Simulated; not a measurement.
This concerns the energy of the reaction as written. Reaction: 4/9 cell B + 5/9 N2 (gas) → cell A. Negative: the products are lower in energy.

Cell A: a slab of Al (fcc, Fm-3m) cut along (111), 30 atoms, hexagonal cell of 5.71 Å (28.3 Å²), symmetry P-3m1 within 0.02 Å, 15.8 Å thick under 16 Å of vacuum, in-plane vectors held at the crystal's; planes from bottom to top: N | Al4 × 7 | N; added, foreign or displaced atoms, above the top plane and below the bottom plane: two times N bound to 3 Al at 1.84 Å; spin state with PBE: run without spin, k-point mesh 9×9×1.
```
Al14N
1.0
    5.71499     0.00000     0.00000
    2.85750     4.94933     0.00000
    0.00000     0.00000    31.70983
Al N
28 2
Cartesian
  0.03848   0.02222   8.70702
  1.42875   0.82489  11.17048
  5.71428   1.65019  13.50385
  0.00000   0.00000  15.85492
  1.42875   0.82489  18.16788
  5.73068   1.64072  20.50735
 -0.03848  -0.02222  23.00281
  1.42875   2.43023   8.70702
  2.84181   3.30861  11.20248
  7.14374   4.12444  13.54195
  1.42875   2.47466  15.85492
  2.85821   3.29914  18.20599
  7.14374   4.12444  20.53935
  1.42875   2.51910  23.00281
  2.81902   0.02222   8.70702
  4.28625   0.80677  11.20248
  2.85821   1.65019  13.50385
  2.85750   0.00000  15.85492
  4.28625   0.82571  18.20599
  2.84181   1.64072  20.50735
  2.89598  -0.02222  23.00281
  4.28625   2.47466   9.00519
  5.73068   3.30861  11.20248
  4.28625   4.12362  13.50385
  4.28625   2.47466  15.85492
  5.71428   3.29914  18.20599
  4.28625   4.14256  20.50735
  4.28625   2.47466  22.70464
  1.42875   0.82489  23.73307
  7.14374   4.12444   7.97676
```

Cell B: a slab of Al (fcc, Fm-3m) cut along (111), 65 atoms, hexagonal cell of 8.57 Å (63.6 Å²), symmetry C2/m within 0.02 Å, 15.7 Å thick under 16 Å of vacuum, in-plane vectors held at the crystal's; planes from bottom to top: N | Al9 × 7 | N; added, foreign or displaced atoms, above the top plane and below the bottom plane: two times N bound to 3 Al at 1.85 Å; spin state with PBE: run without spin, k-point mesh 5×5×1.
```
CELL_PARAMETERS angstrom
      8.57249     0.00000     0.00000
      4.28625     7.42399     0.00000
      0.00000     0.00000    31.70983
ATOMIC_POSITIONS crystal
  Al 0.00549 0.00549 0.27378
  Al 0.11025 0.11025 0.35167
  Al 0.89055 0.22131 0.42619
  Al 0.00000 0.00000 0.50000
  Al 0.11082 0.11082 0.57338
  Al 0.88904 0.22106 0.64706
  Al 0.99451 0.99451 0.72622
  Al 0.00040 0.33381 0.27688
  Al 0.11045 0.44689 0.35213
  Al 0.88969 0.55602 0.42628
  Al 0.99999 0.33340 0.50035
  Al 0.11031 0.44398 0.57372
  Al 0.88955 0.55311 0.64787
  Al 0.99521 0.33990 0.72566
  Al 0.00479 0.66010 0.27434
  Al 0.11096 0.77894 0.35294
  Al 0.88918 0.88918 0.42662
  Al 0.00001 0.66660 0.49965
  Al 0.10945 0.77869 0.57381
  Al 0.88975 0.88975 0.64833
  Al 0.99960 0.66619 0.72312
  Al 0.33381 0.00040 0.27688
  Al 0.44689 0.11045 0.35213
  Al 0.22192 0.22192 0.42565
  Al 0.33340 0.99999 0.50035
  Al 0.44398 0.11031 0.57372
  Al 0.22111 0.22111 0.64689
  Al 0.33990 0.99521 0.72566
  Al 0.33414 0.33414 0.27783
  Al 0.44403 0.44403 0.35442
  Al 0.22144 0.55612 0.42620
  Al 0.33289 0.33289 0.49992
  Al 0.44385 0.44385 0.57332
  Al 0.21874 0.55696 0.64578
  Al 0.33530 0.33530 0.71831
  Al 0.33995 0.66470 0.28156
  Al 0.44304 0.78126 0.35422
  Al 0.22131 0.89055 0.42619
  Al 0.33152 0.66848 0.50000
  Al 0.44388 0.77856 0.57380
  Al 0.22106 0.88904 0.64706
  Al 0.33530 0.66005 0.71844
  Al 0.66010 0.00479 0.27434
  Al 0.77894 0.11096 0.35294
  Al 0.55612 0.22144 0.42620
  Al 0.66660 0.00001 0.49965
  Al 0.77869 0.10945 0.57381
  Al 0.55696 0.21874 0.64578
  Al 0.66619 0.99960 0.72312
  Al 0.66470 0.33995 0.28156
  Al 0.78126 0.44304 0.35422
  Al 0.55615 0.55615 0.42668
  Al 0.66848 0.33152 0.50000
  Al 0.77856 0.44388 0.57380
  Al 0.55597 0.55597 0.64558
  Al 0.66005 0.33530 0.71844
  Al 0.66470 0.66470 0.28169
  Al 0.77889 0.77889 0.35311
  Al 0.55602 0.88969 0.42628
  Al 0.66711 0.66711 0.50008
  Al 0.77808 0.77808 0.57435
  Al 0.55311 0.88955 0.64787
  Al 0.66586 0.66586 0.72217
  N  0.10993 0.10993 0.74802
  N  0.89007 0.89007 0.25198
```

Reference: an isolated N2 molecule (singlet) in a box of 11 × 11 × 13 Å.

All numbers come from an electronic-structure code, plane waves with PAW, the program's default PAW set, cutoff 420 eV, 500 eV for r2SCAN. The structures are at rest with PBE, within the held lattices; other levels are single points on them. Neutral cells; Fermi-Dirac smearing of at most 0.10 eV in the solids, energies taken to zero width. The lattices are those relaxed with PBE, so at other levels the solids can be strained, which adds to the spread. Larger cells are relaxed from a start prepared with the learned potential CHGNet, on a coarser mesh till forces fall under 0.03 eV/Å, which some starts already meet. A dispersion term (D3(BJ), or D4 for r2SCAN) was computed beside these levels and is taken off wherever the name lacks it. Nuclei at rest; no vibrational terms. Cells are local rest points, mostly with their start's symmetry. No correction for cell size. The cells' k-point meshes differ in density, so the last digit is unsettled. Cell A has symmetry P-3m1 within 0.02 Å and got no random move, so less symmetric positions, which may lie lower, weren't tried. Cell B has symmetry C2/m within 0.02 Å and got no random move, so less symmetric positions, which may lie lower, weren't tried.

**Question.** What value does PBE give?

**Answer.** -1.24 eV, for 4/9 cell B + 5/9 N2 (gas) → cell A.

**Question.** What do the other levels give, and how wide is the spread?

**Answer.** 
| Level | value (eV) | less PBE |
|---|---|---|
| r2SCAN | -1.56 | -0.32 |

The levels shown span 0.32 eV, from r2SCAN (-1.56) to PBE (-1.24).
